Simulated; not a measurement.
Cell of (AlN)1/(ZnO)3 wurtzite (11-20) superlattice on ZnO, relaxed at this level with a, b, angles of the cell held:

```yaml
crystal:
  lattice:
    - [5.68024, 0.00000, 0.00000]
    - [0.00000, 5.29381, 0.00000]
    - [0.00000, 0.00000, 6.39083]
  atoms:
    - { symbol: Al, position: [0.99211, 0.99671, 0.00000] }
    - { symbol: N, position: [0.97362, 0.34912, 0.00000] }
    - { symbol: Al, position: [0.67456, 0.49671, 0.00000] }
    - { symbol: N, position: [0.69304, 0.84912, 0.00000] }
    - { symbol: Zn, position: [0.50854, 0.99346, 0.23249] }
    - { symbol: O, position: [0.50791, 0.38931, 0.23239] }
    - { symbol: Zn, position: [0.15813, 0.49346, 0.23249] }
    - { symbol: O, position: [0.15876, 0.88931, 0.23239] }
    - { symbol: Zn, position: [0.99621, 0.00612, 0.50000] }
    - { symbol: O, position: [0.00596, 0.38650, 0.50000] }
    - { symbol: Zn, position: [0.67045, 0.50612, 0.50000] }
    - { symbol: O, position: [0.66070, 0.88650, 0.50000] }
    - { symbol: Zn, position: [0.50854, 0.99346, 0.76751] }
    - { symbol: O, position: [0.50791, 0.38931, 0.76761] }
    - { symbol: Zn, position: [0.15813, 0.49346, 0.76751] }
    - { symbol: O, position: [0.15876, 0.88931, 0.76761] }
```

All values below come from PBE (plane waves to 420 eV, PAW). No spin–orbit coupling. Its k-point mesh 4×5×4, Fermi–Dirac width 0.01 eV.

Give the plane-averaged electrostatic potential energy of an electron along the normal (the smooth PAW potential), about its mean over the cell.

(z (Å), V (eV)): (0.000, -1.66); (0.142, -1.35); (0.284, -0.54); (0.426, 0.63); (0.568, 1.69); (0.710, 2.17); (0.852, 1.63); (0.994, 0.25); (1.136, -1.31); (1.278, -2.62); (1.420, -3.36); (1.562, -3.25); (1.704, -2.33); (1.846, -0.75); (1.988, 1.14); (2.130, 3.05); (2.272, 4.13); (2.414, 4.11); (2.556, 2.98); (2.698, 1.05); (2.840, -0.84); (2.982, -2.39); (3.124, -3.26); (3.266, -3.26); (3.408, -2.39); (3.550, -0.84); (3.692, 1.05); (3.834, 2.98); (3.977, 4.11); (4.119, 4.13); (4.261, 3.05); (4.403, 1.14); (4.545, -0.75); (4.687, -2.33); (4.829, -3.25); (4.971, -3.36); (5.113, -2.62); (5.255, -1.31); (5.397, 0.25); (5.539, 1.63); (5.681, 2.17); (5.823, 1.69); (5.965, 0.63); (6.107, -0.54); (6.249, -1.35)
